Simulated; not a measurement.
# Worked sum: formation energy of B2O3 (P3₁21) from the elements

Consider the formation energy of B2O3 (P3₁21) from the elements. Reaction: 2 B (R-3m) + 3/2 O2 (gas) → B2O3 (P3₁21). Negative: the products are lower in energy. The value is per atom of the solid.

B2O3 (P3₁21), 15 atoms in the cell. Conventional cell: a = 4.404 Å, b = 4.404 Å, c = 8.885 Å, α = 90.00°, β = 90.00°, γ = 120.00°.

The program with PAW potentials; structures come from PBE relaxations, nuclei static, no net charge. The program runs with its PAW set soft_1. Other levels take these structures. The lattices are those relaxed with PBE, so at other levels the solids can be strained, which adds to the spread. A dispersion term (D3(BJ), or D4 for r2SCAN) was computed beside these levels and is taken off wherever the name lacks it. Space groups of crystals are read within 0.01 Å.

Total energies of the cells in eV, at zero smearing width. They compare only within one column; the weights balance every element.

```csv
cell,atoms,weight,PBE,PBE+D3(BJ)
B2O3 (P3₁21),15,+2,-6055.82486,-6057.30790
B (R-3m),12,−1,-1870.99274,-1873.45520
O2 (gas),2,−9,-1129.95062,-1129.95795
```

PBE: 2 × (-6055.82486) − (-1870.99274) − 9 × (-1129.95062) = -71.101 eV; dividing by 30 atoms gives -2.37 eV/atom.

PBE+D3(BJ): 2 × (-6057.30790) − (-1873.45520) − 9 × (-1129.95795) = -71.539 eV; dividing by 30 atoms gives -2.38 eV/atom.

What follows from the PBE value: A formula unit of B2O3 has 5 atoms, so it forms with -2.3700 × 5 = -11.850 eV, or -1143.3 kJ/mol at 96.485 kJ/mol per eV.
